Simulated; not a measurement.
# Converging the k-point mesh at a smearing width of 0.02 eV: ZrB2 (P6mm, 3 atoms in the cell)

```yaml
crystal:
  lattice:
    - [1.59292, -2.75903, 0.00000]
    - [1.59292, 2.75903, 0.00000]
    - [0.00000, 0.00000, 3.54765]
  atoms:
    - { symbol: Zr, position: [0.00000, 0.00000, 0.01409] }
    - { symbol: B, position: [0.33333, 0.66667, 0.50000] }
    - { symbol: B, position: [0.66667, 0.33333, 0.50000] }
```

Method of the run: PBE (plane waves, PAW).

Base settings: basis.ecutwfc = 420 eV; kpoints.mp_grid.grid = 12 12 9; hamiltonian.xc = pbe; hamiltonian.pseudopotentials = {kind: paw} (the program's default PAW files); scf.occupations.method = fermi_dirac; scf.occupations.width = 0.1 eV.

In this ladder: scf.occupations.width = 0.02 eV.

Only quantities that move along the ladder and can be compared are tabulated.

The count of work is k-points × plane waves × bands × iterations; it is no time. 

The starting cell has typed, rounded lattice constants, without a prior relaxation at this level. Its lattice was rescaled by up to half a per cent. One atom was moved a little off its site on purpose. The program's pressure includes its estimate of the finite-basis (Pulay) stress.

Steps (kpoints.mp_grid.grid): 4 4 3; 5 5 4; 6 6 5; 7 7 6; 9 9 7; 11 11 8; 13 13 10; 16 16 12; 19 19 15; 23 23 18; 28 28 22.

Q: What is the coarsest kpoints.mp_grid.grid that holds the pressure within 0.05 GPa of the last step, with all finer ones?

A: 11 11 8, at 0.071 of the last step's count of work; the step before is off by 0.06 GPa.

Q: What is the coarsest kpoints.mp_grid.grid that holds the free energy within 0.5 meV/atom of the last step, with all finer ones?

A: 13 13 10, at 0.13 of the last step's count of work; the step before is off by 1.1 meV/atom.

Q: What is the coarsest kpoints.mp_grid.grid that holds the forces within 0.02 eV/Å of the last step, with all finer ones?

A: 7 7 6, at 0.029 of the last step's count of work; the step before is off by 0.049 eV/Å.

```csv
kpoints.mp_grid.grid,free energy less the last step's (meV/atom),pressure (GPa),largest difference of a force vector from the last step's (eV/Å),count of work / last
4 4 3,16.69,-2.09,0.025,0.0071
5 5 4,8.79,-2.16,0.050,0.013
6 6 5,14.85,-2.12,0.049,0.019
7 7 6,1.96,-2.27,0.014,0.029
9 9 7,3.20,-2.25,0.002,0.043
11 11 8,-1.11,-2.32,0.009,0.071
13 13 10,-0.23,-2.30,0.007,0.13
16 16 12,-0.38,-2.32,0.002,0.22
19 19 15,-0.02,-2.31,0.001,0.33
23 23 18,0.11,-2.31,0.000,0.58
28 28 22,0.00,-2.31,0.000,1.0
```

Keys are those of the program.
